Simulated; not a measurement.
Start from CdS in the wurtzite structure (space group P6_3mc, No. 186; a = 4.123 Å, c = 6.711 Å). Axes: x lies along a and z along c of the hexagonal cell.

One thing is altered: tensor shear ε_xy = −1.10 % (engineering shear γ = -0.0220); the atoms relax in the strained cell.

Levels (PAW): PBEsol (420 eV, without spin-orbit coupling); PBEsol+SOC (420 eV, spin-orbit coupling included).

The geometry is relaxed with PBEsol.

* **PBEsol valence-band top at Γ**: 0.00, -0.07, -0.09 eV
* **PBEsol lowest conduction level above the VBM at special points**: Γ 1.05 eV; Z 2.72 eV; E 3.29 eV; C₂ 3.32 eV
* **PBEsol pressure**: -0.01 GPa
* **PBEsol width of the top valence band**: 1.73 eV

**Question.** Predict the valence-band top at Γ, lowest conduction level above the VBM at special points, pressure and width of the top valence band from PBEsol+SOC.

**Answer.** The valence-band top at Γ (three highest Kramers pairs, from the VBM) becomes 0.00, -0.07, -0.11 eV (PBEsol: 0.00, -0.07, -0.09 eV); the lowest conduction level above the VBM at special points goes from Γ 1.05 eV; Z 2.72 eV; E 3.29 eV; C₂ 3.32 eV to Γ 1.05 eV; Z 2.71 eV; E 3.28 eV; C₂ 3.31 eV; the pressure drops by 0.06 GPa (-0.01 GPa → -0.07 GPa); the width of the top valence band stays 1.73 eV.

Single points use the geometry relaxed with PBEsol. The spin-orbit shifts are approximate. The levels and masses belong to the bands next to the band gap. Whether these cells are dynamically stable was not tested. Labels are those of the standard path for the cell's own space group.
